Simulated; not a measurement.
Point defect Se on the Sb site (Se_Sb) in zinc-blende GaSb

Method: PBE, PAW (plane waves to 420 eV). Details: 64-site cell; 2×2×2 shifted k-points; start: the Sb site; no spin–orbit coupling; the functional closes the host's gap; not converged in cell size.

Neighbours after relaxation, in Å: of the Se atom: Ga 2.66, Ga 2.66, Ga 2.66, Ga 2.66.

Formation energies E_f are those of the neutral cell. Chemical conditions: Ga-rich (Δμ(Sb) = -0.32 eV, Δμ(Se) = -1.19 eV, bounded by GaSe (P6_3/mmc); only phases computed here count, gases as isolated molecules at 0 K); Sb-rich (Δμ(Sb) = 0.00 eV, Δμ(Se) = -0.86 eV, bounded by GaSe (P6_3/mmc); only phases computed here count, gases as isolated molecules at 0 K). Reference phases: Sb: rhombohedral Sb, Se: trigonal Se.

```json
[
 {"charge": "0†", "moment (μB)": "quenched", "largest move off a lattice site (Å)": "0.03", "E_f, Ga-rich (eV)": "0.74", "E_f, Sb-rich (eV)": "0.74"}
]
```

† Not settled in this cell, so no level is given: charge 0: a level filled in part.

Starting moments that weren't kept: charge 0 began with 1 μB and ended with 0.0.

No other site or start that was run ended lower by more than 0.1 eV.
